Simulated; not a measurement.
Consider SnO in the litharge type structure (space group P4/nmm, No. 129; a = 3.836 Å, c = 4.757 Å; layered, stacked along the Cartesian z axis). Axes: x, y, z lie along a, b, c of the conventional cell.

(Cell as relaxed with PBE-D3(BJ).)

Levels (PAW, earlier PAW set): PBE-D3(BJ) (420 eV, no spin-orbit coupling); r2SCAN+rVV10 (500 eV, no SOC).

Each level relaxes its own structure.

```tsv
base	PBE-D3(BJ)	r2SCAN+rVV10
volume per atom	17.50 Å³	17.13 Å³
lattice parameter a	3.836 Å	3.793 Å
band gap	zero	zero
```

Perturbation: biaxial strain +1.21 %, plane normal [001], relaxed out of plane (Cartesian); in-plane vectors clamped, the third vector and the atoms free.

```tsv
quantity	PBE-D3(BJ)	r2SCAN+rVV10
gap character	indirect, k = (0.083, 0.083, 0) in the run's primitive reciprocal basis → M	indirect, k = (0.067, 0.067, 0) in the run's primitive reciprocal basis → M
pressure (mean of the normal stresses, compression positive)	-1.3 GPa	-1.5 GPa
band gap	0.18 eV	0.22 eV
shortest interatomic distance	2.252 Å	2.228 Å
```

Both gaps are indirect, from a point near Γ on the Γ–M line to M; PBE-D3(BJ)'s pressure lies 0.2 GPa above r2SCAN+rVV10's; PBE-D3(BJ)'s band gap lies 0.04 eV below r2SCAN+rVV10's; PBE-D3(BJ)'s shortest interatomic distance lies 0.0247 Å above r2SCAN+rVV10's (1.1 %). Neither level is exact; r2SCAN+rVV10 is the comparison here, not a measurement.

No phonon test of stability was made. The final runs are not spin-polarised. A zero or small gap of SnO can be the functional's error rather than a property of the material.
